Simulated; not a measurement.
## LiF under load (space group Fm-3m): band-edge transport data

Data:

```yaml
crystal:
  lattice:
    - [0.00000, 2.01531, 2.01531]
    - [2.01531, 0.00000, 2.01531]
    - [2.01531, 2.01531, 0.00000]
  atoms:
    - { symbol: Li, position: [0.00000, 0.00000, 0.00000] }
    - { symbol: F, position: [0.50000, 0.50000, 0.50000] }
```

Computed with PBE, rigid bands (plane waves, PAW, scalar-relativistic). Condition of this run: hydrostatic pressure of -1.2 GPa (compression positive) (the target of the relaxation). How the cell was made: cell and atoms relaxed with PBEsol, then loaded as said.

```
Item                                                                                                                                                          Result
---------------------------------------------------------------------------------------------------------------------------------------  ---------------------------
band gap                                                                                                                                                     9.07 eV
electron conductivity mass (300 K, dilute)                                                                                                                   0.90 mₑ
hole conductivity mass (300 K, dilute)                                                                                                                        3.6 mₑ
effective density of states N_c (300 K)                                                                                                                  2.2e19 cm⁻³
effective density of states N_v (300 K)                                                                                                                  2.3e21 cm⁻³
density-of-states mass, electrons                                                                                                                            0.92 mₑ
density-of-states mass, holes                                                                                                                                  21 mₑ
Seebeck coefficient, n-type 1e19 cm⁻³, 300 K                                                                                                               -283 μV/K
best n-type power factor at 300 K for τ = 10 fs (best axis; densities from 1e16 to 1e21 cm⁻³ tried, whether or not they can be reached)  3.9 μW/(cm·K²) at 1e20 cm⁻³
Seebeck coefficient, p-type 1e19 cm⁻³, 300 K                                                                                                                655 μV/K
```

Rigid bands; masses and Seebeck coefficients take one relaxation time τ for all states and one kind of carrier; polarons and phonon drag are left out. Spin-orbit coupling is left out. Geometry: cell and atoms relaxed with PBEsol.
